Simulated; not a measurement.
## A short convergence ladder for AlN (F-43m, 2 atoms in the cell)

```
CELL_PARAMETERS angstrom
      0.00000     2.20095     2.20095
      2.20095     0.00000     2.20095
      2.20095     2.20095     0.00000
ATOMIC_POSITIONS crystal
  Al 0.00000 0.00000 0.00000
  N  0.25000 0.25000 0.25000
```

Base method: PBEsol, default PAW files made with PBE (plane waves).

Base settings: basis.ecutwfc = 30.9 Ry; kpoints.mp_grid.grid = 10 10 10; hamiltonian.xc = pbesol; hamiltonian.pseudopotentials = {kind: paw} (the program's default PAW files); scf.occupations.method = fermi_dirac; scf.occupations.width = 0.0037 Ry.

The count of work is k-points × plane waves × bands × iterations; it is no time. Core times come from one kind of shared machine, to one figure; runs under 30 s give none.

**The size of the supercell around a displaced atom**

On AlN (F-43m, 4 atoms in the cell), and larger cells.

Steps: 2 x 1 x 1 supercell, one N atom moved by 0.02 angstrom along z; 2 x 2 x 1 supercell, one N atom moved by 0.02 angstrom along z; and so on, with the mesh thinned in proportion.

Only quantities that move along the ladder and can be compared are tabulated.

```tsv
atoms	largest change of a force by the displacement (eV/Å)	count of work / last	core time / last (rough)
4	0.3234	0.036	–
8	0.3740	0.057	–
16	0.3684	0.13	–
24	0.3769	0.57	0.5
36	0.3860	0.67	0.8
54	0.3855	1.0	1
```

Smallest size that holds the largest change of a force by the displacement within 0.002 eV/Å of the last step, with all finer ones: 36; the step before is off by 0.0086 eV/Å.

On the base run: the starting cell has typed, rounded lattice constants, without a prior relaxation at this level. Its lattice was rescaled by up to half a per cent. In the base run, with a pressure of about -3 GPa the cell is away from its equilibrium volume at this level.

Left out of this page: 1 run of the series outside the window shown, repeating another row's setting, or not comparable.

Keys are those of the program.
